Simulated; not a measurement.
Faces of hcp Mg in 1x1 cells, as slabs relaxed from ideal cuts; for each face the lowest of the symmetric, stoichiometric cuts and spin starts that were computed. The slabs keep the symmetry of their cuts; real faces may buckle, or reconstruct in larger cells. No spin-orbit coupling, no Hubbard U.

All values below come from PBE (plane waves to 420 eV, PAW).

```
face     cell area (Å²)  outermost plane spacing of the ideal cut (Å)  γ unrelaxed (J/m²)  γ relaxed (J/m²)  work function, top face (eV)
-------  --------------  --------------------------------------------  ------------------  ----------------  ----------------------------
(0001)             8.86                                          2.59                0.53              0.53                          3.71
(10-10)           16.57                                          0.92                0.64              0.63                          3.55
(10-11)           18.79                                          0.41                0.66              0.66                          3.72
(10-12)           24.26                                          1.26                0.72              0.72                          3.65
(10-13)           31.33                                          0.24                0.75              0.74                          3.57
(11-20)           28.70                                          1.60                0.74              0.73                             ?
(11-21)           30.03                                          0.76                0.77              0.75                          3.51
(11-22)           33.73                                          1.36                0.74              0.72                          3.55
(11-23)           39.12                                          0.59                0.78              0.76                          3.51
(20-21)           34.30                                          0.22                0.65              0.64                          3.63
(20-23)           42.48                                          0.18                0.71              0.70                          3.60
(21-30)           43.83                                          0.35                0.71              0.70                          3.47
(21-31)           44.72                                          0.17                0.74              0.73                          3.53
(21-32)           47.28                                          0.65                0.75              0.73                          3.61
(30-31)           50.49                                          0.45                0.65              0.63                          3.61
(30-32)           52.77                                          0.87                0.65              0.64                          3.65
(31-43)           65.39                                          0.12                0.73              0.71                          3.61
```

**Question.** Some entries are withheld; supply them.

**Answer.** 
- (11-20), work function, top face (eV): 3.42
